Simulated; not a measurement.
For fluorite LaH2, PBE (PAW) gives:

```
Item                               Value
------------------------------  --------
equilibrium lattice constant a   5.661 Å
bulk modulus B0                 62.2 GPa
```

**Question.** What does r²SCAN (plane waves, PAW) give for the same quantities?

**Answer.** 
- lattice constant a: 5.667 Å (grows by 0.1 %)
- bulk modulus: 64.2 GPa (goes up by 3.2 %)

Changes are worked out from the printed values.

Unless a cell is named, each level is at its own relaxed cell (PBE 15.12, r²SCAN 15.16 Å³/atom).

Caveats: the bulk modulus is −V dP/dV from two relaxed cells at ±2 % in volume (PBE, r²SCAN); the relaxation could not lower the start's symmetry, so the cell can be a saddle point above a distorted one (PBE, r²SCAN). The program's density-functional and Hartree–Fock values are scalar-relativistic unless marked +SOC, with PAW data made under PBE.
